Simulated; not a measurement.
Adsorption energy and surface dipole of H on the 1x1 (0001) surface of WC-type MoN (cut with top plane N), one in a 1x1 cell, started at the site 'top N', worked from the runs' numbers; total energies count from the potentials' own zero.

Host crystal: WC-type MoN, a metal or without a clear band gap (PBE).

Level of theory: PBE (plane waves to 420 eV, PAW).

Set-up: 8 atoms, 8.0 Å thick at the start under the adsorbate (thin: gaps and levels are the slab's own); mesh 12x12x1; 0.1 eV smearing; dipole correction on; 3 atoms held, the rest relaxed; symmetry of the start imposed; no spin, no spin-orbit, no U, no dispersion correction. At the end it is bonded to N. In PBE it is, or lies within 0.03 eV of, the lowest of the starts that converged.

| quantity | value |
|---|---|
| slab with the adsorbate | -16422.137 eV |
| clean slab, same cell and mesh | -16405.316 eV |
| reference, ½ H2(g) | -15.872 eV |
| area of the cell | 7.14 Å² |
| change of the step from the bottom to the top vacuum level | -5.392 eV |

**Question.** What is the adsorption energy against this reference?

**Answer.** E(slab + adsorbate) − E(slab) − E(reference) = -0.95 eV, so in this state the adsorbate is more stable than in the reference, at a coverage of 14.00 a nm².

**Question.** What dipole does adsorption add to the slab along the outward normal (Helmholtz relation, ε₀ = 0.005526 e/(V·Å))?

**Answer.** p = −ε₀·A·ΔV = 0.213 e·Å = 1.02 D; its positive end points to the vacuum, which lowers the vacuum level.
